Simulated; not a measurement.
Base system: Be₂C (space group Fm-3m, No. 225; a = 4.3285 Å). Axes: x, y, z lie along the cube axes.

Level of theory: PBE, spin-orbit coupling left out.

The change: every lattice vector is shortened by 3.00 %, atoms relaxed at fixed cell.

**Question.** Predict the stress tensor and what it implies for the stiffness.

**Answer.** Stress of the strained cell less that of the base (GPa, compression positive):
```
  21.61    0.00    0.00
   0.00   21.61    0.00
   0.00    0.00   21.61
```

Then B = −ΔP/(ΔV/V₀) with ΔV/V₀ = -0.0873 gives secant stiffness values (nonlinear terms included at this strain): B ≈ 248 GPa.

As a check, the harmonic strain energy −½ V₀ Δσ:ε is 41 meV/atom; the computed energy rise is 37 meV/atom.

Stability against distortions was not tested.
